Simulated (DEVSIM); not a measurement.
System: Co/ZrO2/p-Si capacitor, at 300 K.

```csv
layer (left to right),material,thickness (nm),Na (cm⁻³)
1,ZrO2,4.50,-
2,Si,550,1.1e18
```

Metal gate on the left, work function 5 eV. Fixed charge at the semiconductor interface 0 cm⁻² (in units of +e); no interface traps.

Constants are typed, rounded textbook-type inputs, not results; the design itself was drawn at random and stands for no fabricated device. Values at 300 K.

```csv
parameter,ZrO2,Si
gap (eV),5.7,1.124
affinity (eV),2.6,4.05
permittivity,25,11.7
Nc (cm⁻³),-,2.86e19
Nv (cm⁻³),-,3.1e19
```

Simulated with DEVSIM: 1D Poisson equation in equilibrium, Boltzmann statistics, complete ionisation; no quantum confinement or tunnelling. Metal contacts follow the ideal Schottky-Mott rule: no Fermi-level pinning, no interface dipoles.

Problem. Tabulate band edges, carrier densities and field at 0.6 V on the gate.

Solution. Energies count from the Fermi level of the right contact; mesh points crowd at the junctions.

```tsv
x (μm)	Ec (eV)	Ev (eV)	n (cm⁻³)	p (cm⁻³)	field (V/cm)
0.000	1.800	-3.900	< 1e2	< 1e2	210000
0.0008275	1.817	-3.883	< 1e2	< 1e2	210000
0.001860	1.838	-3.862	< 1e2	< 1e2	210000
0.003076	1.863	-3.837	< 1e2	< 1e2	210000
0.004277	1.888	-3.812	< 1e2	< 1e2	210000
0.005082	0.468	-0.656	3.9e11	3.0e8	430000
0.006542	0.529	-0.595	3.7e10	3.2e9	410000
0.01031	0.670	-0.454	1.6e8	7.2e11	340000
0.01614	0.840	-0.284	220000	5.2e14	240000
0.02684	1.004	-0.120	390	3.0e17	72000
0.04505	1.037	-0.087	110	1.1e18	1000
0.09713	1.038	-0.086	110	1.1e18	≈ 0
0.1698	1.038	-0.086	110	1.1e18	≈ 0
0.3061	1.038	-0.086	110	1.1e18	≈ 0
0.4447	1.038	-0.086	110	1.1e18	≈ 0
0.4931	1.038	-0.086	110	1.1e18	≈ 0
0.5216	1.038	-0.086	110	1.1e18	≈ 0
0.5371	1.038	-0.086	110	1.1e18	≈ 0
0.5471	1.038	-0.086	110	1.1e18	≈ 0
0.5510	1.038	-0.086	110	1.1e18	≈ 0
0.5531	1.038	-0.086	110	1.1e18	≈ 0
0.5545	1.038	-0.086	110	1.1e18	≈ 0
```
